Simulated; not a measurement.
Cell and atoms of liquid or glassy (it is in mid-quench) Al₄₈O₃₆N₂₄: The frame is taken from the quench, at a set temperature of 1440 K (mean kinetic temperature of the ramp that ends there 1566 K), run with the CHGNet potential and a short-range wall. O and N atoms were pushed apart under 1.9 Å during the dynamics, to hinder bonds among them. The volume is set by the preparation, not predicted. It is a model cell: composition and starting density were chosen by hand, and all elements were melted together. The stretch lasted under a few ps.

```yaml
crystal:
  lattice:
    - [10.50681, 0.00000, 0.00000]
    - [0.00000, 10.50681, 0.00000]
    - [0.00000, 0.00000, 10.50681]
  atoms:
    - { symbol: Al, position: [0.98442, 0.58342, 0.73070] }
    - { symbol: Al, position: [0.78416, 0.09318, 0.29760] }
    - { symbol: Al, position: [0.56791, 0.58970, 0.77070] }
    - { symbol: Al, position: [0.25952, 0.00143, 0.38019] }
    - { symbol: Al, position: [0.34844, 0.71918, 0.83548] }
    - { symbol: Al, position: [0.29993, 0.21888, 0.03980] }
    - { symbol: Al, position: [0.72106, 0.14810, 0.85065] }
    - { symbol: Al, position: [0.30524, 0.44435, 0.79916] }
    - { symbol: Al, position: [0.61423, 0.27025, 0.03636] }
    - { symbol: Al, position: [0.65079, 0.52015, 0.11686] }
    - { symbol: Al, position: [0.24468, 0.61029, 0.53678] }
    - { symbol: Al, position: [0.46733, 0.77720, 0.55736] }
    - { symbol: Al, position: [0.97141, 0.88250, 0.33725] }
    - { symbol: Al, position: [0.43984, 0.21182, 0.31332] }
    - { symbol: Al, position: [0.08820, 0.36795, 0.88407] }
    - { symbol: Al, position: [0.96072, 0.62082, 0.47065] }
    - { symbol: Al, position: [0.91726, 0.87958, 0.79113] }
    - { symbol: Al, position: [0.97814, 0.99795, 0.07338] }
    - { symbol: Al, position: [0.45334, 0.53198, 0.31009] }
    - { symbol: Al, position: [0.74113, 0.94965, 0.09749] }
    - { symbol: Al, position: [0.90151, 0.33259, 0.43367] }
    - { symbol: Al, position: [0.75140, 0.45217, 0.59835] }
    - { symbol: Al, position: [0.62432, 0.86143, 0.83775] }
    - { symbol: Al, position: [0.41309, 0.55971, 0.03853] }
    - { symbol: Al, position: [0.18168, 0.07693, 0.80511] }
    - { symbol: Al, position: [0.80455, 0.42486, 0.86104] }
    - { symbol: Al, position: [0.66360, 0.17878, 0.56772] }
    - { symbol: Al, position: [0.66916, 0.35479, 0.30348] }
    - { symbol: Al, position: [0.38970, 0.09271, 0.58388] }
    - { symbol: Al, position: [0.46290, 0.35485, 0.56121] }
    - { symbol: Al, position: [0.92188, 0.60578, 0.23625] }
    - { symbol: Al, position: [0.10545, 0.84553, 0.56933] }
    - { symbol: Al, position: [0.79649, 0.70629, 0.96840] }
    - { symbol: Al, position: [0.78740, 0.97045, 0.56595] }
    - { symbol: Al, position: [0.27034, 0.90582, 0.00596] }
    - { symbol: Al, position: [0.19774, 0.35540, 0.52226] }
    - { symbol: Al, position: [0.51372, 0.82704, 0.09646] }
    - { symbol: Al, position: [0.69653, 0.71892, 0.32180] }
    - { symbol: Al, position: [0.55708, 0.95600, 0.40487] }
    - { symbol: Al, position: [0.94394, 0.24527, 0.69406] }
    - { symbol: Al, position: [0.10629, 0.19024, 0.20738] }
    - { symbol: Al, position: [0.17490, 0.47540, 0.25431] }
    - { symbol: Al, position: [0.06084, 0.73146, 0.03358] }
    - { symbol: Al, position: [0.69994, 0.73775, 0.61257] }
    - { symbol: Al, position: [0.92296, 0.31513, 0.10255] }
    - { symbol: Al, position: [0.18962, 0.77082, 0.24079] }
    - { symbol: Al, position: [0.43248, 0.06503, 0.89638] }
    - { symbol: Al, position: [0.02594, 0.09499, 0.49057] }
    - { symbol: O, position: [0.21662, 0.76620, 0.91878] }
    - { symbol: O, position: [0.40503, 0.64856, 0.42332] }
    - { symbol: O, position: [0.69653, 0.81658, 0.00006] }
    - { symbol: O, position: [0.29441, 0.23548, 0.21130] }
    - { symbol: O, position: [0.60996, 0.05340, 0.80516] }
    - { symbol: O, position: [0.46058, 0.18183, 0.00033] }
    - { symbol: O, position: [0.93484, 0.47983, 0.37532] }
    - { symbol: O, position: [0.69103, 0.31410, 0.87124] }
    - { symbol: O, position: [0.08783, 0.92711, 0.74205] }
    - { symbol: O, position: [0.60954, 0.18826, 0.23927] }
    - { symbol: O, position: [0.01820, 0.16240, 0.06754] }
    - { symbol: O, position: [0.11445, 0.10147, 0.33402] }
    - { symbol: O, position: [0.53367, 0.65261, 0.08684] }
    - { symbol: O, position: [0.79341, 0.63415, 0.13581] }
    - { symbol: O, position: [0.80949, 0.14829, 0.69628] }
    - { symbol: O, position: [0.34156, 0.82565, 0.14795] }
    - { symbol: O, position: [0.06023, 0.19584, 0.80312] }
    - { symbol: O, position: [0.19379, 0.02294, 0.55644] }
    - { symbol: O, position: [0.09244, 0.35249, 0.18260] }
    - { symbol: O, position: [0.41724, 0.05044, 0.35937] }
    - { symbol: O, position: [0.30029, 0.22537, 0.51568] }
    - { symbol: O, position: [0.14301, 0.51523, 0.80954] }
    - { symbol: O, position: [0.16894, 0.47386, 0.42095] }
    - { symbol: O, position: [0.62011, 0.56091, 0.27907] }
    - { symbol: O, position: [0.72376, 0.14049, 0.02124] }
    - { symbol: O, position: [0.76547, 0.38372, 0.13171] }
    - { symbol: O, position: [0.89596, 0.97159, 0.92844] }
    - { symbol: O, position: [0.34830, 0.08317, 0.74772] }
    - { symbol: O, position: [0.31676, 0.72909, 0.65983] }
    - { symbol: O, position: [0.68274, 0.55653, 0.90244] }
    - { symbol: O, position: [0.58738, 0.48832, 0.62716] }
    - { symbol: O, position: [0.89774, 0.22894, 0.28317] }
    - { symbol: O, position: [0.26410, 0.35818, 0.95159] }
    - { symbol: O, position: [0.83254, 0.62187, 0.59185] }
    - { symbol: O, position: [0.45558, 0.94615, 0.56123] }
    - { symbol: O, position: [0.52562, 0.40578, 0.08220] }
    - { symbol: N, position: [0.07626, 0.65389, 0.58589] }
    - { symbol: N, position: [0.12532, 0.88130, 0.10930] }
    - { symbol: N, position: [0.94230, 0.95940, 0.49339] }
    - { symbol: N, position: [0.49635, 0.37579, 0.37916] }
    - { symbol: N, position: [0.03460, 0.26058, 0.53903] }
    - { symbol: N, position: [0.56544, 0.75383, 0.72324] }
    - { symbol: N, position: [0.41557, 0.57133, 0.86951] }
    - { symbol: N, position: [0.87891, 0.40377, 0.70557] }
    - { symbol: N, position: [0.65855, 0.80637, 0.46326] }
    - { symbol: N, position: [0.14977, 0.85891, 0.38383] }
    - { symbol: N, position: [0.70079, 0.07169, 0.43526] }
    - { symbol: N, position: [0.94088, 0.41958, 0.96951] }
    - { symbol: N, position: [0.52420, 0.21207, 0.62977] }
    - { symbol: N, position: [0.31312, 0.53712, 0.16792] }
    - { symbol: N, position: [0.62555, 0.86570, 0.22625] }
    - { symbol: N, position: [0.25341, 0.06911, 0.96264] }
    - { symbol: N, position: [0.46224, 0.88546, 0.94581] }
    - { symbol: N, position: [0.77534, 0.87917, 0.70442] }
    - { symbol: N, position: [0.73301, 0.33166, 0.46686] }
    - { symbol: N, position: [0.07332, 0.62244, 0.17957] }
    - { symbol: N, position: [0.94540, 0.71137, 0.87420] }
    - { symbol: N, position: [0.87555, 0.72560, 0.35314] }
    - { symbol: N, position: [0.87912, 0.95815, 0.21769] }
    - { symbol: N, position: [0.31861, 0.45260, 0.62911] }
```

All values below come from PBE, scalar-relativistic without spin-orbit coupling (plane waves to 420 eV, PAW). Sampling: the zone centre alone; Fermi-Dirac width 0.1 eV; no spin polarisation.

### Question
What static pressure (without the ions' kinetic part) does the frame have on this sampling and cutoff?

### Answer
4.79 GPa

### Question
Give the DFT forces beside those of the CHGNet potential, and the mean absolute difference of the components.

### Answer

```json
[
 {"atom": "Al1", "Fx": "1.69", "Fy": "0.26", "Fz": "1.22", "Fx CHGNet": "1.21", "Fy CHGNet": "0.25", "Fz CHGNet": "0.92"},
 {"atom": "Al2", "Fx": "0.73", "Fy": "1.32", "Fz": "-2.20", "Fx CHGNet": "0.65", "Fy CHGNet": "0.98", "Fz CHGNet": "-2.17"},
 {"atom": "Al3", "Fx": "-1.59", "Fy": "-2.42", "Fz": "1.82", "Fx CHGNet": "-0.92", "Fy CHGNet": "-2.09", "Fz CHGNet": "1.18"},
 {"atom": "Al4", "Fx": "-3.93", "Fy": "0.30", "Fz": "1.51", "Fx CHGNet": "-3.39", "Fy CHGNet": "0.15", "Fz CHGNet": "1.31"},
 {"atom": "Al5", "Fx": "-0.66", "Fy": "2.65", "Fz": "-2.04", "Fx CHGNet": "-0.70", "Fy CHGNet": "2.39", "Fz CHGNet": "-1.71"},
 {"atom": "Al6", "Fx": "1.42", "Fy": "0.36", "Fz": "0.26", "Fx CHGNet": "0.92", "Fy CHGNet": "0.41", "Fz CHGNet": "0.30"},
 {"atom": "Al7", "Fx": "2.34", "Fy": "1.19", "Fz": "0.14", "Fx CHGNet": "2.44", "Fy CHGNet": "1.46", "Fz CHGNet": "0.26"},
 {"atom": "Al8", "Fx": "-0.12", "Fy": "2.09", "Fz": "0.97", "Fx CHGNet": "-0.05", "Fy CHGNet": "1.35", "Fz CHGNet": "0.75"},
 {"atom": "Al9", "Fx": "-1.24", "Fy": "-0.51", "Fz": "0.85", "Fx CHGNet": "-0.73", "Fy CHGNet": "-0.34", "Fz CHGNet": "0.69"},
 {"atom": "Al10", "Fx": "0.44", "Fy": "2.09", "Fz": "-2.15", "Fx CHGNet": "0.60", "Fy CHGNet": "1.54", "Fz CHGNet": "-1.60"},
 {"atom": "Al11", "Fx": "2.37", "Fy": "-1.15", "Fz": "1.59", "Fx CHGNet": "1.72", "Fy CHGNet": "-0.94", "Fz CHGNet": "1.40"},
 {"atom": "Al12", "Fx": "-1.29", "Fy": "-1.28", "Fz": "1.10", "Fx CHGNet": "-1.09", "Fy CHGNet": "-0.66", "Fz CHGNet": "0.59"},
 {"atom": "Al13", "Fx": "-0.24", "Fy": "-1.66", "Fz": "0.74", "Fx CHGNet": "-0.10", "Fy CHGNet": "-1.60", "Fz CHGNet": "0.99"},
 {"atom": "Al14", "Fx": "0.27", "Fy": "2.61", "Fz": "-1.03", "Fx CHGNet": "0.30", "Fy CHGNet": "2.04", "Fz CHGNet": "-0.87"},
 {"atom": "Al15", "Fx": "-0.32", "Fy": "0.54", "Fz": "2.03", "Fx CHGNet": "-0.30", "Fy CHGNet": "0.33", "Fz CHGNet": "1.45"},
 {"atom": "Al16", "Fx": "-2.53", "Fy": "0.60", "Fz": "-0.97", "Fx CHGNet": "-2.00", "Fy CHGNet": "0.32", "Fz CHGNet": "-0.99"},
 {"atom": "Al17", "Fx": "3.78", "Fy": "-0.32", "Fz": "1.53", "Fx CHGNet": "3.32", "Fy CHGNet": "-0.44", "Fz CHGNet": "1.19"},
 {"atom": "Al18", "Fx": "2.80", "Fy": "-0.87", "Fz": "-0.13", "Fx CHGNet": "2.06", "Fy CHGNet": "-0.66", "Fz CHGNet": "-0.13"},
 {"atom": "Al19", "Fx": "-2.20", "Fy": "-0.39", "Fz": "-1.12", "Fx CHGNet": "-1.55", "Fy CHGNet": "-0.09", "Fz CHGNet": "-0.72"},
 {"atom": "Al20", "Fx": "-0.89", "Fy": "0.31", "Fz": "1.24", "Fx CHGNet": "-0.80", "Fy CHGNet": "0.22", "Fz CHGNet": "1.16"},
 {"atom": "Al21", "Fx": "1.55", "Fy": "-2.19", "Fz": "-1.27", "Fx CHGNet": "1.17", "Fy CHGNet": "-1.89", "Fz CHGNet": "-0.92"},
 {"atom": "Al22", "Fx": "-1.02", "Fy": "0.39", "Fz": "-1.21", "Fx CHGNet": "-0.91", "Fy CHGNet": "0.22", "Fz CHGNet": "-0.91"},
 {"atom": "Al23", "Fx": "-1.16", "Fy": "4.65", "Fz": "0.02", "Fx CHGNet": "-0.46", "Fy CHGNet": "3.60", "Fz CHGNet": "0.38"},
 {"atom": "Al24", "Fx": "-0.59", "Fy": "-2.52", "Fz": "0.90", "Fx CHGNet": "-0.51", "Fy CHGNet": "-2.27", "Fz CHGNet": "0.69"},
 {"atom": "Al25", "Fx": "0.17", "Fy": "-1.91", "Fz": "-1.68", "Fx CHGNet": "-0.02", "Fy CHGNet": "-1.51", "Fz CHGNet": "-1.49"},
 {"atom": "Al26", "Fx": "0.84", "Fy": "1.41", "Fz": "2.13", "Fx CHGNet": "0.96", "Fy CHGNet": "1.62", "Fz CHGNet": "1.60"},
 {"atom": "Al27", "Fx": "3.18", "Fy": "1.82", "Fz": "-1.98", "Fx CHGNet": "2.91", "Fy CHGNet": "1.18", "Fz CHGNet": "-1.28"},
 {"atom": "Al28", "Fx": "-2.28", "Fy": "-0.96", "Fz": "0.75", "Fx CHGNet": "-1.51", "Fy CHGNet": "-0.75", "Fz CHGNet": "0.68"},
 {"atom": "Al29", "Fx": "-1.31", "Fy": "2.97", "Fz": "2.80", "Fx CHGNet": "-1.09", "Fy CHGNet": "2.09", "Fz CHGNet": "2.26"},
 {"atom": "Al30", "Fx": "-0.64", "Fy": "1.17", "Fz": "-0.86", "Fx CHGNet": "-0.34", "Fy CHGNet": "1.59", "Fz CHGNet": "-0.39"},
 {"atom": "Al31", "Fx": "-1.37", "Fy": "-0.49", "Fz": "0.57", "Fx CHGNet": "-1.55", "Fy CHGNet": "-0.57", "Fz CHGNet": "0.84"},
 {"atom": "Al32", "Fx": "0.85", "Fy": "2.56", "Fz": "1.02", "Fx CHGNet": "0.56", "Fy CHGNet": "2.03", "Fz CHGNet": "0.70"},
 {"atom": "Al33", "Fx": "2.56", "Fy": "-6.46", "Fz": "-0.02", "Fx CHGNet": "2.84", "Fy CHGNet": "-5.35", "Fz CHGNet": "-0.43"},
 {"atom": "Al34", "Fx": "0.19", "Fy": "-0.29", "Fz": "-2.09", "Fx CHGNet": "-0.08", "Fy CHGNet": "0.31", "Fz CHGNet": "-1.84"},
 {"atom": "Al35", "Fx": "0.17", "Fy": "-2.12", "Fz": "1.93", "Fx CHGNet": "0.07", "Fy CHGNet": "-1.86", "Fz CHGNet": "1.51"},
 {"atom": "Al36", "Fx": "0.75", "Fy": "-3.11", "Fz": "2.63", "Fx CHGNet": "0.48", "Fy CHGNet": "-2.48", "Fz CHGNet": "2.47"},
 {"atom": "Al37", "Fx": "-1.57", "Fy": "-2.50", "Fz": "2.16", "Fx CHGNet": "-0.79", "Fy CHGNet": "-1.89", "Fz CHGNet": "2.02"},
 {"atom": "Al38", "Fx": "0.55", "Fy": "1.58", "Fz": "-1.96", "Fx CHGNet": "0.46", "Fy CHGNet": "1.18", "Fz CHGNet": "-1.76"},
 {"atom": "Al39", "Fx": "2.63", "Fy": "-0.91", "Fz": "-1.41", "Fx CHGNet": "1.98", "Fy CHGNet": "-0.99", "Fz CHGNet": "-1.11"},
 {"atom": "Al40", "Fx": "1.24", "Fy": "0.40", "Fz": "-1.02", "Fx CHGNet": "1.17", "Fy CHGNet": "0.24", "Fz CHGNet": "-0.77"},
 {"atom": "Al41", "Fx": "1.26", "Fy": "2.09", "Fz": "-0.52", "Fx CHGNet": "0.91", "Fy CHGNet": "1.59", "Fz CHGNet": "-0.58"},
 {"atom": "Al42", "Fx": "0.55", "Fy": "1.90", "Fz": "-3.36", "Fx CHGNet": "0.24", "Fy CHGNet": "1.46", "Fz CHGNet": "-2.55"},
 {"atom": "Al43", "Fx": "2.27", "Fy": "-0.64", "Fz": "-2.32", "Fx CHGNet": "1.42", "Fy CHGNet": "-0.37", "Fz CHGNet": "-1.80"},
 {"atom": "Al44", "Fx": "3.00", "Fy": "1.15", "Fz": "0.44", "Fx CHGNet": "2.42", "Fy CHGNet": "0.63", "Fz CHGNet": "0.30"},
 {"atom": "Al45", "Fx": "0.72", "Fy": "-0.08", "Fz": "0.96", "Fx CHGNet": "0.45", "Fy CHGNet": "0.22", "Fz CHGNet": "0.93"},
 {"atom": "Al46", "Fx": "1.75", "Fy": "-0.80", "Fz": "-2.81", "Fx CHGNet": "1.51", "Fy CHGNet": "-0.64", "Fz CHGNet": "-1.89"},
 {"atom": "Al47", "Fx": "0.93", "Fy": "-2.79", "Fz": "-3.01", "Fx CHGNet": "0.84", "Fy CHGNet": "-2.60", "Fz CHGNet": "-2.78"},
 {"atom": "Al48", "Fx": "6.10", "Fy": "1.94", "Fz": "-0.73", "Fx CHGNet": "4.74", "Fy CHGNet": "1.93", "Fz CHGNet": "-0.60"},
 {"atom": "O49", "Fx": "-0.63", "Fy": "-0.46", "Fz": "0.41", "Fx CHGNet": "-0.38", "Fy CHGNet": "-0.38", "Fz CHGNet": "0.28"},
 {"atom": "O50", "Fx": "-1.24", "Fy": "1.65", "Fz": "2.60", "Fx CHGNet": "-0.80", "Fy CHGNet": "1.00", "Fz CHGNet": "1.90"},
 {"atom": "O51", "Fx": "-1.99", "Fy": "3.84", "Fz": "-1.98", "Fx CHGNet": "-2.09", "Fy CHGNet": "3.68", "Fz CHGNet": "-1.60"},
 {"atom": "O52", "Fx": "0.26", "Fy": "-1.46", "Fz": "-0.53", "Fx CHGNet": "0.52", "Fy CHGNet": "-1.15", "Fz CHGNet": "-0.37"},
 {"atom": "O53", "Fx": "-3.45", "Fy": "-4.35", "Fz": "0.67", "Fx CHGNet": "-3.57", "Fy CHGNet": "-4.07", "Fz CHGNet": "0.46"},
 {"atom": "O54", "Fx": "2.31", "Fy": "2.20", "Fz": "1.31", "Fx CHGNet": "2.03", "Fy CHGNet": "2.09", "Fz CHGNet": "1.28"},
 {"atom": "O55", "Fx": "-0.26", "Fy": "1.92", "Fz": "-0.96", "Fx CHGNet": "-0.11", "Fy CHGNet": "1.51", "Fz CHGNet": "-0.69"},
 {"atom": "O56", "Fx": "-2.07", "Fy": "-2.04", "Fz": "0.71", "Fx CHGNet": "-1.99", "Fy CHGNet": "-1.97", "Fz CHGNet": "0.58"},
 {"atom": "O57", "Fx": "-1.76", "Fy": "-0.31", "Fz": "-0.18", "Fx CHGNet": "-1.45", "Fy CHGNet": "-0.33", "Fz CHGNet": "-0.24"},
 {"atom": "O58", "Fx": "0.68", "Fy": "1.40", "Fz": "-0.19", "Fx CHGNet": "0.21", "Fy CHGNet": "1.24", "Fz CHGNet": "-0.30"},
 {"atom": "O59", "Fx": "-0.60", "Fy": "-0.09", "Fz": "0.40", "Fx CHGNet": "-0.66", "Fy CHGNet": "-0.35", "Fz CHGNet": "0.41"},
 {"atom": "O60", "Fx": "0.80", "Fy": "-2.11", "Fz": "2.15", "Fx CHGNet": "0.64", "Fy CHGNet": "-1.53", "Fz CHGNet": "1.88"},
 {"atom": "O61", "Fx": "1.58", "Fy": "1.44", "Fz": "-0.04", "Fx CHGNet": "1.39", "Fy CHGNet": "1.25", "Fz CHGNet": "0.09"},
 {"atom": "O62", "Fx": "-0.47", "Fy": "0.09", "Fz": "-2.44", "Fx CHGNet": "-0.54", "Fy CHGNet": "0.05", "Fz CHGNet": "-2.17"},
 {"atom": "O63", "Fx": "-0.76", "Fy": "-0.61", "Fz": "-1.03", "Fx CHGNet": "-0.78", "Fy CHGNet": "-0.54", "Fz CHGNet": "-0.77"},
 {"atom": "O64", "Fx": "0.55", "Fy": "0.31", "Fz": "1.76", "Fx CHGNet": "0.46", "Fy CHGNet": "-0.01", "Fz CHGNet": "1.40"},
 {"atom": "O65", "Fx": "0.69", "Fy": "2.17", "Fz": "0.38", "Fx CHGNet": "0.65", "Fy CHGNet": "1.59", "Fz CHGNet": "0.39"},
 {"atom": "O66", "Fx": "0.26", "Fy": "-1.00", "Fz": "-1.60", "Fx CHGNet": "0.37", "Fy CHGNet": "-0.67", "Fz CHGNet": "-1.29"},
 {"atom": "O67", "Fx": "-2.06", "Fy": "0.02", "Fz": "0.06", "Fx CHGNet": "-1.78", "Fy CHGNet": "0.15", "Fz CHGNet": "0.02"},
 {"atom": "O68", "Fx": "-0.10", "Fy": "-0.15", "Fz": "-0.59", "Fx CHGNet": "0.22", "Fy CHGNet": "0.04", "Fz CHGNet": "-0.40"},
 {"atom": "O69", "Fx": "1.19", "Fy": "0.43", "Fz": "-1.67", "Fx CHGNet": "0.99", "Fy CHGNet": "0.34", "Fz CHGNet": "-1.63"},
 {"atom": "O70", "Fx": "-1.69", "Fy": "-1.41", "Fz": "-0.60", "Fx CHGNet": "-1.40", "Fy CHGNet": "-1.07", "Fz CHGNet": "-0.44"},
 {"atom": "O71", "Fx": "0.90", "Fy": "2.28", "Fz": "-1.05", "Fx CHGNet": "0.79", "Fy CHGNet": "1.89", "Fz CHGNet": "-0.90"},
 {"atom": "O72", "Fx": "1.61", "Fy": "-0.04", "Fz": "2.10", "Fx CHGNet": "0.97", "Fy CHGNet": "-0.05", "Fz CHGNet": "1.60"},
 {"atom": "O73", "Fx": "1.10", "Fy": "-2.62", "Fz": "1.13", "Fx CHGNet": "1.01", "Fy CHGNet": "-2.09", "Fz CHGNet": "1.00"},
 {"atom": "O74", "Fx": "-2.22", "Fy": "-0.29", "Fz": "2.27", "Fx CHGNet": "-2.03", "Fy CHGNet": "-0.61", "Fz CHGNet": "1.71"},
 {"atom": "O75", "Fx": "-0.82", "Fy": "0.47", "Fz": "1.57", "Fx CHGNet": "-0.74", "Fy CHGNet": "0.33", "Fz CHGNet": "1.37"},
 {"atom": "O76", "Fx": "-1.62", "Fy": "-0.09", "Fz": "0.50", "Fx CHGNet": "-1.27", "Fy CHGNet": "-0.10", "Fz CHGNet": "0.51"},
 {"atom": "O77", "Fx": "0.54", "Fy": "0.45", "Fz": "-1.64", "Fx CHGNet": "0.35", "Fy CHGNet": "0.26", "Fz CHGNet": "-1.13"},
 {"atom": "O78", "Fx": "2.37", "Fy": "1.11", "Fz": "-0.78", "Fx CHGNet": "1.68", "Fy CHGNet": "0.87", "Fz CHGNet": "-0.43"},
 {"atom": "O79", "Fx": "0.84", "Fy": "1.10", "Fz": "1.60", "Fx CHGNet": "0.52", "Fy CHGNet": "0.68", "Fz CHGNet": "1.24"},
 {"atom": "O80", "Fx": "-0.81", "Fy": "-0.18", "Fz": "0.52", "Fx CHGNet": "-0.40", "Fy CHGNet": "0.11", "Fz CHGNet": "0.15"},
 {"atom": "O81", "Fx": "-1.63", "Fy": "-0.54", "Fz": "-2.25", "Fx CHGNet": "-1.32", "Fy CHGNet": "-0.42", "Fz CHGNet": "-1.71"},
 {"atom": "O82", "Fx": "-1.90", "Fy": "-1.21", "Fz": "1.05", "Fx CHGNet": "-1.21", "Fy CHGNet": "-0.84", "Fz CHGNet": "0.89"},
 {"atom": "O83", "Fx": "1.29", "Fy": "-2.45", "Fz": "-2.02", "Fx CHGNet": "1.25", "Fy CHGNet": "-1.92", "Fz CHGNet": "-1.65"},
 {"atom": "O84", "Fx": "0.85", "Fy": "1.14", "Fz": "-0.10", "Fx CHGNet": "0.54", "Fy CHGNet": "1.00", "Fz CHGNet": "-0.14"},
 {"atom": "N85", "Fx": "1.00", "Fy": "1.69", "Fz": "0.62", "Fx CHGNet": "1.14", "Fy CHGNet": "1.59", "Fz CHGNet": "0.84"},
 {"atom": "N86", "Fx": "-4.61", "Fy": "0.83", "Fz": "-0.04", "Fx CHGNet": "-3.98", "Fy CHGNet": "0.70", "Fz CHGNet": "-0.07"},
 {"atom": "N87", "Fx": "-1.26", "Fy": "-2.51", "Fz": "0.97", "Fx CHGNet": "-1.09", "Fy CHGNet": "-2.52", "Fz CHGNet": "0.99"},
 {"atom": "N88", "Fx": "-1.13", "Fy": "-1.49", "Fz": "-0.24", "Fx CHGNet": "-1.25", "Fy CHGNet": "-1.33", "Fz CHGNet": "-0.20"},
 {"atom": "N89", "Fx": "-1.70", "Fy": "0.79", "Fz": "-0.12", "Fx CHGNet": "-1.17", "Fy CHGNet": "0.89", "Fz CHGNet": "-0.24"},
 {"atom": "N90", "Fx": "-0.85", "Fy": "-2.57", "Fz": "-1.66", "Fx CHGNet": "-1.08", "Fy CHGNet": "-1.78", "Fz CHGNet": "-1.67"},
 {"atom": "N91", "Fx": "0.35", "Fy": "-2.20", "Fz": "-1.75", "Fx CHGNet": "0.38", "Fy CHGNet": "-1.71", "Fz CHGNet": "-1.66"},
 {"atom": "N92", "Fx": "0.59", "Fy": "2.73", "Fz": "0.33", "Fx CHGNet": "0.42", "Fy CHGNet": "2.04", "Fz CHGNet": "0.30"},
 {"atom": "N93", "Fx": "-3.23", "Fy": "-0.04", "Fz": "2.21", "Fx CHGNet": "-2.93", "Fy CHGNet": "0.35", "Fz CHGNet": "2.45"},
 {"atom": "N94", "Fx": "0.66", "Fy": "-2.28", "Fz": "0.26", "Fx CHGNet": "0.40", "Fy CHGNet": "-1.98", "Fz CHGNet": "-0.11"},
 {"atom": "N95", "Fx": "-1.73", "Fy": "-2.16", "Fz": "4.64", "Fx CHGNet": "-1.37", "Fy CHGNet": "-2.23", "Fz CHGNet": "3.84"},
 {"atom": "N96", "Fx": "0.93", "Fy": "-0.87", "Fz": "-1.61", "Fx CHGNet": "1.11", "Fy CHGNet": "-0.68", "Fz CHGNet": "-1.69"},
 {"atom": "N97", "Fx": "-2.82", "Fy": "0.31", "Fz": "0.22", "Fx CHGNet": "-2.35", "Fy CHGNet": "0.18", "Fz CHGNet": "-0.04"},
 {"atom": "N98", "Fx": "0.40", "Fy": "-0.26", "Fz": "4.12", "Fx CHGNet": "0.28", "Fy CHGNet": "0.06", "Fz CHGNet": "3.52"},
 {"atom": "N99", "Fx": "-0.50", "Fy": "2.12", "Fz": "0.11", "Fx CHGNet": "-0.50", "Fy CHGNet": "1.75", "Fz CHGNet": "0.22"},
 {"atom": "N100", "Fx": "-0.56", "Fy": "0.70", "Fz": "0.53", "Fx CHGNet": "-0.59", "Fy CHGNet": "0.66", "Fz CHGNet": "0.30"},
 {"atom": "N101", "Fx": "-0.58", "Fy": "0.80", "Fz": "-3.00", "Fx CHGNet": "-0.59", "Fy CHGNet": "0.78", "Fz CHGNet": "-2.79"},
 {"atom": "N102", "Fx": "-0.90", "Fy": "-1.70", "Fz": "0.76", "Fx CHGNet": "-1.14", "Fy CHGNet": "-1.43", "Fz CHGNet": "0.63"},
 {"atom": "N103", "Fx": "1.49", "Fy": "0.48", "Fz": "1.73", "Fx CHGNet": "1.31", "Fy CHGNet": "0.36", "Fz CHGNet": "1.40"},
 {"atom": "N104", "Fx": "2.38", "Fy": "1.51", "Fz": "-0.67", "Fx CHGNet": "2.36", "Fy CHGNet": "1.38", "Fz CHGNet": "-0.67"},
 {"atom": "N105", "Fx": "-0.70", "Fy": "-0.19", "Fz": "0.00", "Fx CHGNet": "-0.37", "Fy CHGNet": "-0.10", "Fz CHGNet": "0.15"},
 {"atom": "N106", "Fx": "1.57", "Fy": "-0.23", "Fz": "0.53", "Fx CHGNet": "1.54", "Fy CHGNet": "-0.26", "Fz CHGNet": "0.28"},
 {"atom": "N107", "Fx": "-1.95", "Fy": "2.83", "Fz": "-3.07", "Fx CHGNet": "-1.34", "Fy CHGNet": "2.56", "Fz CHGNet": "-2.55"},
 {"atom": "N108", "Fx": "-0.75", "Fy": "-0.86", "Fz": "-1.78", "Fx CHGNet": "-0.77", "Fy CHGNet": "-0.59", "Fz CHGNet": "-1.81"}
]
```
(forces in eV/Å)
Mean absolute difference 0.278 eV/Å against an r.m.s. DFT component of 1.70 eV/Å.
